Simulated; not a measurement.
## PbTe: energy against volume

PbTe (rock salt, Fm-3m, 33.419 Å³/atom at rest, cube axes along x, y and z) under an equal strain ε along all three axes. PBEsol in a plane-wave DFT program (PAW, default set), 420 eV, 9×9×9 Γ-centred mesh, Fermi-Dirac smearing 0.05 eV; ions are relaxed within the symmetry of each cell.

Here V stands for volume and E for E less E0.

| volume (Å³/atom) | E less E0 (meV/atom) | pressure (GPa) |
|---|---|---|
| 31.453 | 18.19 | 3.13 |
| 31.937 | 10.06 | 2.26 |
| 32.426 | 4.41 | 1.46 |
| 32.920 | 1.10 | 0.71 |
| 33.419 | 0.00 | 0.01 |
| 33.923 | 1.01 | -0.64 |
| 34.431 | 4.02 | -1.24 |
| 34.945 | 8.92 | -1.80 |
| 35.464 | 15.62 | -2.32 |
| 36.518 | ? | ? |

Taking the third-order Birch-Murnaghan form, a cubic in V^(-2/3) for E over the 9 complete rows: With u = V^(-2/3) - 0.0964, the rows have u = 0.0039595, 0.0029430, 0.0019417, 0.0009554, -0.0000161, -0.0009732, -0.0019141, -0.0028429, -0.0037579. Least squares gives E = 0.001 + 59.0·u + 1133091·u² + 3039813·u³. Residuals (row less fit): 0.002, -0.006, 0.000, 0.006, 0.000, -0.004, 0.002, -0.001, 0.001; standard error 0.004 (degrees of freedom: 5). Its minimum lies at u = -0.0000260, so V0 = (0.0963740)^(-3/2) = 33.42. There d²E/du² = 2266000 and d³E/du³ = 1.824e7, so B0 = (4/9) × 33.42^(-7/3) × 2266000 × 0.160218 = 44.8 GPa (the last factor turns the table's units into GPa).

**Question.** Estimate the missing E (V = 36.518); what did the run itself give?

**Answer.** u = -0.0055492, so E = 0.001 + 59.0 × (-0.0055492) + 1133091 × (-0.0055492)² + 3039813 × (-0.0055492)³ = 34.046 meV/atom. The calculation gives 34.01 meV/atom, 0.036 meV/atom below the prediction (0.1 % of the range of E in the table). The row lies outside the fitted rows, so this is an extrapolation. The fitted rows scatter only by rounding.

Other structures, which can take over under pressure, weren't tried. Rows are the converged runs of the series near zero and its far end; series whose fitted rows scatter by over a few per cent of the range, as at a crossing or softening among them, aren't shown in this form.
